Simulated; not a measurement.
**AlP under load (space group F-43m): band-edge transport data**

Here is the system:

```
CELL_PARAMETERS angstrom
      0.00000     2.65677     2.65677
      2.65677     0.00000     2.65677
      2.65677     2.65677     0.00000
ATOMIC_POSITIONS crystal
  Al 0.00000 0.00000 0.00000
  P  0.75000 0.75000 0.75000
```

These are r2SCAN with spin-orbit coupling, rigid bands (plane waves, PAW) values and carry that method's errors. Condition of this run: hydrostatic pressure 10 GPa (the target of the relaxation). Cell: cell and atoms relaxed with r2SCAN, then loaded as said.

The band gap comes out as 1.73 eV. The electron conductivity mass (300 K, dilute) comes out as 0.32 mₑ and the hole conductivity mass (300 K, dilute) is 0.66 mₑ. The effective density of states N_c (300 K) is 1.6e19 cm⁻³ and the effective density of states N_v (300 K) is 5.8e19 cm⁻³. The density-of-states mass, electrons is 0.73 mₑ and the density-of-states mass, holes is 1.75 mₑ. The Seebeck coefficient, n-type 1e19 cm⁻³, 300 K comes out as -256 μV/K. The best n-type power factor at 300 K for τ = 10 fs (best axis; densities from 1e16 to 1e21 cm⁻³ tried, whether or not they can be reached) comes out as 7.6 μW/(cm·K²) at 3e19 cm⁻³. The Seebeck coefficient, p-type 1e19 cm⁻³, 300 K is 398 μV/K and the best p-type power factor at 300 K for τ = 10 fs (best axis; densities from 1e16 to 1e21 cm⁻³ tried, whether or not they can be reached) comes out as 23 μW/(cm·K²) at 3e20 cm⁻³.

Rigid bands; masses and Seebeck coefficients take one relaxation time τ for all states and one kind of carrier; polarons and phonon drag are left out.
